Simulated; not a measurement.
Start from Sr3BiN in the anti-perovskite structure (space group Pm-3m, No. 221; a = 5.1710 Å; a cell from a computed database, its experimental status unchecked). Axes: x, y, z lie along the cube axes.

The values are results of PBEsol (PAW, no spin-orbit coupling), not measurements.

It is then changed as follows: the cell is stretched by 1.09 % along y with no lateral relaxation, atoms relaxed at fixed cell.

Question: Predict the stress tensor and what it implies for the stiffness.

Answer: Stress of the strained cell less that of the base (GPa, compression positive):
```
  -0.21    0.00    0.00
   0.00   -1.07    0.00
   0.00    0.00   -0.21
```

Then −Δσ_ii/ε with ε = 0.0109 gives relaxed-ion elastic constants: C22 ≈ 98 GPa.

No phonon test of stability was made.
